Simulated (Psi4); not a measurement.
Psi4 1.11, unrestricted BP86/def2-svp: COc1cc[c]cc1, charge 0, multiplicity 2, 15 atoms. The geometry is a generated start, not checked to be a minimum at this level.

* **task**: energy
* **method**: bp86
* **basis**: def2-svp
* **memory**: 3 GB
* **maxiter**: 100
* **keys of the molecule block**: symmetry c1
* **scf_type**: df (default)
* **guess**: auto, which took SAD (default)
* **scf_initial_accelerator**: adiis (default)
* **e_convergence**: 1e-06 (default)
* **d_convergence**: 1e-06 (default)
* **dft_radial_points**: 75 (default)
* **dft_spherical_points**: 302 (default)
* **basis functions**: 147
* **grid points**: 315691

```xyz
15

C     -2.3017    -0.1231    -0.8753
O     -1.0686    -0.7950    -0.9601
C     -0.0087    -0.3140    -0.2436
C      1.1721    -1.0503    -0.3612
C      2.3111    -0.6588     0.3280
C      2.2202     0.4576     1.1093
C      1.0970     1.2117     1.2553
C     -0.0473     0.8198     0.5602
H     -2.9984    -0.7150    -1.4666
H     -2.6612    -0.0680     0.1587
H     -2.2379     0.8874    -1.2930
H      1.1748    -1.9232    -0.9951
H      3.2237    -1.2263     0.2377
H      1.0709     2.0882     1.8846
H     -0.9461     1.4089     0.6610
```

Charge 0 and multiplicity 2 are set for this test and not shown to be the ground state.

One run each on 2 threads. Values of diis_max_vecs tried: 3, 6, 10 (default), 20.

Question: How does the count of SCF iterations change with diis_max_vecs, and where is it least?

Answer: Fewest SCF iterations, within one of each other: 6 with 12, 10 (default) with 11, 20 with 11. The count rises to 21 at 3. All converge to one solution.

```csv
diis_max_vecs,SCF iterations,end
3,21,same solution
6,12,same solution
10 (default),11,same solution
20,11,same solution
```
